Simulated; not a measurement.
The parent structure is MoS2 in the 3R-MoS2 type structure (space group R3m, No. 160; a = 3.175 Å, c = 18.586 Å (hexagonal axes); layered, stacked along the Cartesian z axis).

Method: Kohn–Sham DFT with the r2SCAN+rVV10 functional, run with PAW and 500 eV plane waves, no SOC, earlier PAW set.

One change was made to it. Results:

| quantity | base | after |
|---|---|---|
| lattice parameter a | 6.001 bohr | 5.990 bohr |
| smallest direct gap | 1.79 eV | 1.81 eV |
| band gap | 1.02 eV | 0.96 eV |
| width of the top valence band | 1.81 eV | 1.86 eV |
| gap character | indirect, T → k = (0.167, -1/2, -0.167) in the run's primitive reciprocal basis | indirect, T → Γ–S₀ (56 % along) |

Name the change that was made.
A. pressure 0.7 GPa
B. pressure 1.5 GPa
C. pressure 3 GPa
D. pressure 10 GPa
E. pressure 7.5 GPa

A, pressure 0.7 GPa. For comparison, the band gap in the other runs: pressure 3 GPa gives 0.80 eV; pressure 10 GPa gives 0.49 eV; pressure 1.5 GPa gives 0.90 eV; pressure 7.5 GPa gives 0.59 eV.

Load acts through the strain it causes; cell and atoms are relaxed under it. No phonon test of stability was made. No other phases were tried under pressure.
